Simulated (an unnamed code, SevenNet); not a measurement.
## Fluorite SrF2: lattice constant a by level of theory

No measured value is used here.

| level (code) | value (Å) |
|---|---|
| SevenNet-0 | 5.866 |
| LDA (unnamed code) | 5.663 |
| PBE (unnamed code) | 5.857 |
| PBEsol (unnamed code) | 5.758 |
| revPBE (unnamed code) | 5.938 |
| PBE-D3(BJ) (unnamed code) | 5.817 |
| rVV10 (unnamed code) | 5.820 |
| r²SCAN-D4 (unnamed code) | 5.780 |
| r²SCAN+rVV10 (unnamed code) | 5.764 |
| HSE06-D3(BJ) (unnamed code) | 5.756 |
| PBE0-D3(BJ) (unnamed code) | 5.763 |
| Hartree–Fock (unnamed code) | 5.878 |

Cutoffs and k meshes differ between the levels. The unnamed code's density-functional and Hartree–Fock values are scalar-relativistic unless marked +SOC, with PAW data made under PBE.

Machine-learned potentials (SevenNet-0) are trained on DFT data: a solid inside that data is no test of them.

The unnamed code is a quantum-chemistry and plane-wave program.
